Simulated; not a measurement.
Response to strain in ZnInGaO4

Start from ZnInGaO$_{4}$ (space group R3m, No. 160), an ordered model: in the real crystal Ga and Zn share their sites at random.

```
CELL_PARAMETERS angstrom
      1.67802     0.96880     8.70383
     -1.67802     0.96880     8.70383
      0.00000    -1.93761     8.70383
ATOMIC_POSITIONS crystal
  In 0.99692 0.99692 0.99692
  Ga 0.21295 0.21295 0.21295
  Zn 0.78120 0.78120 0.78120
  O  0.13648 0.13648 0.13648
  O  0.87896 0.87896 0.87896
  O  0.28877 0.28877 0.28877
  O  0.70473 0.70473 0.70473
```

Cartesian axes are those of the cell as printed.

Strains are applied to the cell and any free atomic positions relax; under biaxial strain the out-of-plane vector relaxes too.

Levels (PAW): PBE (420 eV, scalar-relativistic without spin-orbit coupling); r2SCAN (500 eV, scalar-relativistic without spin-orbit coupling).

The base cell above is that of PBE; each level relaxes its own structures.

```tsv
case	shift of the gap caused by the change, PBE	shift of the gap caused by the change, r2SCAN
biaxial strain −3.73 %, plane normal [001], relaxed out of plane	+0.01 eV	+0.02 eV
biaxial strain −1.21 %, plane normal [001], relaxed out of plane	+0.01 eV	+0.01 eV
biaxial strain −0.54 %, plane normal [001], relaxed out of plane	0.00 eV	0.00 eV
biaxial strain +4.09 %, plane normal [001], relaxed out of plane	-0.27 eV	-0.22 eV
isotropic strain −4.82 %	+0.58 eV	+0.59 eV
isotropic strain +2.22 %	-0.24 eV	-0.25 eV
uniaxial strain ε_yy = +1.02 %	-0.04 eV	-0.05 eV
tensor shear ε_xz = +1.54 %	-0.01 eV	-0.02 eV
```

The two levels differ by at most about 0.05 eV. Ties aside, they put the cases in the same order except for the two largest reductions: PBE has the gap fall most under biaxial strain of +4.09 %, r2SCAN under isotropic strain of +2.22 %.

Stability against distortions was not tested.
